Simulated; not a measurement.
Consider a (110) superlattice of 12 layers of MgO and 4 of ZnO (both in the rock salt type), in-plane lattice that of ZnO; the cell holds Mg12O16Zn4 (ZnO held in this type, which need not be the stable form). Offsets are the edge of ZnO less that of MgO.

Levels used, each named beside its values: PBE (plane waves to 420 eV, PAW); HSE06 (plane waves to 420 eV, PAW). Geometries and values that name no level are of the first. Scalar-relativistic, without spin–orbit coupling; PBE gaps are too small against experiment. Its k-point mesh 8×6×1, Fermi–Dirac width 0.01 eV. HSE06 ran on meshes of its own (7×5×7); its edges and gaps are taken over the mesh and over extra points off it, mostly where PBE has its edges.

Question: Predict its period, gap and band alignment.

Answer: 
```
Item                                                                                    Value
----------------------------------------------------------------------  ---------------------
period                                                                                24.03 Å
in-plane lattice vector                                                               3.062 Å
strain of bulk MgO held on this lattice, in plane and along the normal  +1.80 %, then -0.65 %
PBE gap of the superlattice over the mesh and listed points off it                    2.14 eV
valence offset, ZnO less MgO (PBE)                                                   +0.71 eV
valence offset, ZnO less MgO (HSE06 edges on the PBE line-up)                        +0.65 eV
```
